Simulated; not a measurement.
Several settings converged on Rb2S (Fm-3m, 3 atoms in the cell)

```
Rb2S
1.0
    0.00000     3.90033     3.90033
    3.90033     0.00000     3.90033
    3.90033     3.90033     0.00000
Rb S
2 1
Direct
  0.75000   0.75000   0.75000
  0.25000   0.25000   0.25000
  0.00000   0.00000   0.00000
```

Base method: LDA (PW92), default PAW files made with PBE (plane waves).

Base settings: basis.ecutwfc = 30.9 Ry; kpoints.mp_grid.grid = 6 6 6; hamiltonian.xc = lda; hamiltonian.pseudopotentials = {kind: paw} (the program's default PAW files); scf.occupations.method = fermi_dirac; scf.occupations.width = 0.0037 Ry.

Core times come from one kind of shared machine, to one figure; runs under 30 s give none.

**The force threshold of a relaxation**

On Rb2S (I4mm, 3 atoms in the cell): one atom moved by 0.15 angstrom.

In this ladder: relax = atoms.

The mesh stays at the base's, so the ladder's end is converged at best in this setting alone.

Only quantities that move along the ladder and can be compared are tabulated.

```tsv
relax.f_tol	free energy less the last step's (meV/atom)	largest force left (eV/Å)	relaxation steps
0.2 eV/Å	1.90	0.1352	2
0.1 eV/Å	0.00	0.0052	3
0.05 eV/Å	0.00	0.0052	3
0.03 eV/Å	0.00	0.0052	4
0.02 eV/Å	0.00	0.0052	4
0.01 eV/Å	0.00	0.0052	4
0.005 eV/Å	0.00	0.0001	5
0.002 eV/Å	0.00	0.0001	5
0.001 eV/Å	0.00	0.0001	5
```

Coarsest relax.f_tol that holds the free energy within 1 meV/atom of the last step, with all finer ones: 0.1 eV/Å; the step before is off by 1.9 meV/atom.

Coarsest relax.f_tol that holds the largest force left within 0.02 eV/Å of the last step, with all finer ones: 0.1 eV/Å; the step before is off by 0.14 eV/Å.

**The q mesh of the phonons**

In this ladder: scf.occupations.method = fixed; scf.occupations.width = default; phonons.method = dfpt; phonons.dielectric = true; phonons.rigid_motions = translations.

Only quantities that move along the ladder and can be compared are tabulated.

Thermal sums run over frequencies interpolated from this q mesh.

```csv
phonons.qmesh,vibrational free energy at 300 K (meV/atom),core time / last (rough)
1 1 1,-78.75,0.3
2 2 2,-76.02,0.5
3 3 3,-76.20,1
```

Coarsest phonons.qmesh that holds the vibrational free energy at 300 K within 2 meV/atom of the last step, with all finer ones: 2 2 2; the step before is off by 2.5 meV/atom.

On the base run: the starting cell comes from a database of computed structures (which also holds hypothetical and non-ambient phases and stackings), without a prior relaxation at this level. Its lattice was rescaled by up to half a per cent.

Keys are those of the program.
